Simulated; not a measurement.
## Sb2Te3, alloy series

Base system: Sb2Te3 in the Bi2Te3 type structure (space group R-3m, No. 166; a = 4.276 Å, c = 29.825 Å (hexagonal axes)).

The other end (x = 1) is Bi₂Te₃ (space group R-3m, No. 166): 33.66 Å³/atom, gap 0.26 eV.

Bi replaces a fraction x of Sb; each row is one arrangement (x, atoms in the cell, starting space group or random), fully relaxed.

Calculations: PBE-D3(BJ), PAW, 420 eV (scalar-relativistic without spin-orbit coupling).

Notes on the quantities. band gap: uncertain: the edges found look like a band crossing or inverted bands; the base alone; deviation of the volume from the linear: Vegard-type) interpolation.

| case | band gap | shortest interatomic distance | deviation of the volume from the linear |
|---|---|---|---|
| base | 0.09 eV | 300.5 pm | – |
| x(Bi) = 0.25, 10 atoms, R3m | zero | 300.6 pm | 0.0 % |
| x(Bi) = 0.25, 10 atoms, Pm | zero | 297.6 pm | 0.0 % |
| x(Bi) = 0.25, 10 atoms, Cm | zero | 298.0 pm | 0.0 % |
| x(Bi) = 0.5, 10 atoms, P2_1/m | 0.09 eV | 295.5 pm | +0.1 % |
| x(Bi) = 0.5, 10 atoms, R-3m (arrangement A) | 0.09 eV | 301.2 pm | 0.0 % |
| x(Bi) = 0.5, 10 atoms, R-3m (arrangement B) | 0.10 eV | 301.5 pm | 0.0 % |
| x(Bi) = 0.75, 10 atoms, Pm | 0.18 eV | 298.1 pm | 0.0 % |
| x(Bi) = 0.75, 10 atoms, R3m | 0.18 eV | 301.6 pm | 0.0 % |
| x(Bi) = 0.75, 10 atoms, Cm | 0.17 eV | 298.3 pm | 0.0 % |

Each cell is one ordered arrangement of few atoms, which overstates ordering effects compared with a random alloy. With Bi, Sb and Te present, leaving out spin-orbit coupling can change the band edges. Whether these cells are dynamically stable was not tested. All final runs are without spin polarisation. Gaps under 0.05 eV, about the width of the smearing, are given as zero. The zero or small gap of BiSb3Te6, Sb2Te3, Bi2Te3 and BiSbTe3 can change with the level of theory.
